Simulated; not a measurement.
Base system: MoSe2 in the 2H-MoS2 type structure (space group P6_3/mmc, No. 194; a = 3.228 Å, c = 12.347 Å; layered, stacked along the Cartesian z axis). Axes: x lies along a and z along c of the hexagonal cell.

Now apply this change: biaxial strain −1.00 %, plane normal [001] (Cartesian); in-plane vectors clamped, the third vector and the atoms free.

Levels (PAW): PBEsol-D3(BJ) (420 eV, without spin-orbit coupling); PBEsol+SOC (420 eV, with spin-orbit coupling).

The geometry is relaxed with PBEsol-D3(BJ).

| Property | Result |
|---|---|
| PBEsol-D3(BJ) valence-band top at Γ | 0.00, -0.56, -1.37 eV |
| PBEsol-D3(BJ) smallest direct gap | 1.45 eV |
| PBEsol-D3(BJ) band gap | 0.56 eV |

With PBEsol+SOC at the same geometry, the valence-band top at Γ (three highest Kramers pairs, from the VBM) becomes 0.00, -0.58, -1.30 eV (PBEsol-D3(BJ): 0.00, -0.56, -1.37 eV); the smallest direct gap shrinks by 0.04 eV to 1.41 eV; the band gap shrinks by 0.01 eV (0.56 eV → 0.55 eV).

Single points use the geometry relaxed with PBEsol-D3(BJ). Differences between runs with and without spin-orbit coupling are approximate. Relaxations started from symmetric cells, and stability against distortions was not tested. The relaxation includes the D3(BJ) dispersion term; the PBEsol+SOC single point does not, which leaves the bands at a fixed geometry unchanged.
